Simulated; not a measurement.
**Al2Au, response to strain**

The parent structure is Al2Au (space group Fm-3m, No. 225; a = 6.061 Å; relaxed with 0.1 eV smearing). Axes: x, y, z lie along the cube axes.

Strains are applied to the cell and any free atomic positions relax.

Method: PBE (PAW, spin-orbit coupling left out).

Candidates:
(a) uniaxial strain ε_zz = −0.50 %
(b) uniaxial strain ε_zz = +1.50 %
(c) uniaxial strain ε_zz = +2.50 %

Notes on the quantities. energy relative to the base: free energy F.

Task: Order them by energy relative to the base, lowest first.

Result: (a) uniaxial strain ε_zz = −0.50 % (+0.2 meV/atom), (b) uniaxial strain ε_zz = +1.50 % (+1.8 meV/atom), (c) uniaxial strain ε_zz = +2.50 % (+4.8 meV/atom)

No phonon test of stability was made.
